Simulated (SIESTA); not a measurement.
SIESTA run on rhombohedral Te (R-3m, one atom per primitive cell, not the ambient chain structure) with every other atom removed (1 atom left in the doubled cell): self-consistent single point.

Computed with SIESTA with LDA PW92, numerical atomic orbitals DZP, PseudoDojo LDA standard norm-conserving potentials (rewritten from UPF to PSML).

The change in words: 2 x 1 x 1 supercell, one Te atom taken out, nothing relaxed; kgrid.MonkhorstPack: 10 10 10 → 5 10 10. Reference geometry:
```
Te
1.0
    2.31282     1.33531     1.69603
   -2.31282     1.33531     1.69603
    0.00000    -2.67062     1.69603
Te
1
Direct
  0.50000   0.50000   0.50000
```

Reference input (self-consistent single point, DFT, LDA PW92, numerical atomic orbitals DZP, PseudoDojo LDA standard norm-conserving potentials (rewritten from UPF to PSML)): XC.functional = LDA; XC.authors = PW92; potentials = PseudoDojo LDA standard; PAO.BasisSize = DZP; PAO.EnergyShift = 0.01 Ry; MeshCutoff = 300 Ry; kgrid.MonkhorstPack = 10 10 10; OccupationFunction = MP; OccupationMPOrder = 0; ElectronicTemperature = 1160.45 K; MaxSCFIterations = 150; SCF.Mixer.Method = Pulay. This run's input differs from it in these lines:

```diff
@@ -11,3 +11,3 @@
 %block LatticeVectors
-     2.312823000    1.335309000    1.696026000
+     4.625646000    2.670618000    3.392052000
     -2.312823000    1.335309000    1.696026000
@@ -17,3 +17,3 @@
 %block AtomicCoordinatesAndAtomicSpecies
-     0.000000000    0.000000000    2.544039000  1
+     2.312823000    1.335309000    4.240065000  1
 %endblock AtomicCoordinatesAndAtomicSpecies
@@ -26,3 +26,3 @@
 %block kgrid.MonkhorstPack
-   10   0   0  0.0
+    5   0   0  0.0
     0  10   0  0.0
```

Log, with long lists cut:

```
        iscf     Eharris(eV)        E_KS(eV)     FreeEng(eV)     dDmax    Ef(eV) dHmax(eV)
   scf:    1    -2844.737004    -2843.266563    -2843.271509  0.367619 -4.017849  3.534963
   scf:    2    -2843.385140    -2843.327525    -2843.332043  0.060813 -4.222602  2.530821
   scf:    3    -2843.426841    -2843.385991    -2843.390799  0.139100 -4.705395  0.114786
   scf:    4    -2843.386118    -2843.386080    -2843.390920  0.005303 -4.706870  0.065661
   scf:    5    -2843.386237    -2843.386178    -2843.390972  0.006419 -4.677059  0.020687
   scf:    6    -2843.386166    -2843.386174    -2843.390983  0.001091 -4.680676  0.005484
   scf:    7    -2843.386164    -2843.386169    -2843.390984  0.000338 -4.681463  0.000705
   scf:    8    -2843.386172    -2843.386170    -2843.390984  0.000063 -4.681297  0.000059
SCF Convergence by DM+H criterion
max |DM_out - DM_in|         :     0.0000628490
max |H_out - H_in|      (eV) :     0.0000593710
SCF cycle converged after 8 iterations

Using DM_out to compute the final energy and forces

siesta: E_KS(eV) =            -2843.3862

siesta: E_KS - E_eggbox =     -2843.3862

siesta: Atomic forces (eV/Ang):
     1    0.000000    0.000000    0.000000
   Tot    0.000000    0.000000    0.000000
   Max    0.000000
   Res    0.000000    sqrt( Sum f_i^2 / 3N )
   Max    0.000000    constrained

Stress tensor Voigt[x,y,z,yz,xz,xy] (kbar):       32.72       55.69       34.17      -13.45      -23.29      -19.89
(Free)E + p*V (eV/cell)    -2844.9940
Target enthalpy (eV/cell)    -2843.3910

siesta: Program's energy decomposition (eV):
siesta: FreeEng =     -2843.390984

siesta: Stress tensor (static) (eV/Ang**3):
siesta:     0.020424   -0.012417   -0.014536
siesta:    -0.012417    0.034761   -0.008392
siesta:    -0.014536   -0.008392    0.021325

siesta: Cell volume =         62.854724 Ang**3

siesta: Pressure (static):
siesta:                Solid            Molecule  Units
siesta:          -0.00027777         -0.00027777  Ry/Bohr**3
siesta:          -0.02550333         -0.02550333  eV/Ang**3
siesta:         -40.86083224        -40.86083224  kBar
```

The run converged in 8 iterations. Against the reference run the free energy goes up by 697 meV/atom. With half of the atoms gone, every other lattice plane is empty, so this is the cost of a crystal at half the density, not the formation energy of an isolated vacancy.

The starting cell comes from a database of computed structures (which also holds hypothetical and non-ambient phases and stackings), without a prior relaxation at this level. Its lattice was rescaled by up to half a per cent. Values carry the incompleteness of an atom-centred basis.
